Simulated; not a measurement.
Take AgBr in the rock salt structure (space group Fm-3m, No. 225; a = 5.841 Å) as the base. Axes: x, y, z lie along the cube axes.

The values are results of PBE (PAW; 420 eV plane waves; no spin-orbit coupling), not measurements.

A first run, uniaxial strain ε_yy = +1.39 %, gives secant values C11 ≈ 47 GPa and C12 ≈ 30 GPa from its stress. A second run applies isotropic strain +2.89 %.

Problem. What does linear elasticity predict for the bulk modulus −ΔP/(ΔV/V₀) in the second run, and what does the run give?

Solution. Linear elasticity: (C11 + 2 C12)/3 = 36 GPa. The run gives 30 GPa; any difference comes from nonlinear terms at these strains and numerical noise.

Stability against distortions was not tested.
